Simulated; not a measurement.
An input (r2SCAN, no SOC):

Input:
```yaml
crystal:
  lattice:
    - [2.9877405449, 0, 0]
    - [0, 2.9877405449, 0]
    - [0, 0, 5.3011795572]
  atoms:
    - { symbol: Fe, position: [0.5, 0, 0], spin: 3.8 }
    - { symbol: Fe, position: [0, 0.5, 0.5], spin: 3.8 }
    - { symbol: O, position: [0.5, 0.5, 0.25], spin: 0.3 }
    - { symbol: O, position: [0.5, 0.5, 0.75], spin: 0.3 }
basis: { ecutwfc: 500, ecutrho_ratio: 4, xc_grid: 4, fft_grid_basis: typed }
kpoints: { mp_grid: { grid: [16, 16, 9] } }
hamiltonian:
  xc: r2scan
  dispersion: none
  pseudopotentials: { kind: paw }
magnetization: { spin_polarized: true }
scf: { occupations: { method: fermi_dirac, width: 0.05 } }
output: { forces: true, stress: true }
checkpoint: { write: state.ck, write_every: 1000 }
```

Problem. Which set-up lines will the program print for symmetry, k-points, plane waves at Γ and bands?

Solution. Space group P42/mmc (ITA 131) with 16 operations, k-points 225 of 2304, 1211 plane waves at Γ, 32 bands.

Swap products start from the parent's structure and symmetry; they can be hypothetical, and stability was not tested. No Hubbard U is applied, and the spin state is the run's own (FeO ferromagnetic); the real compound may be an antiferromagnetic insulator.
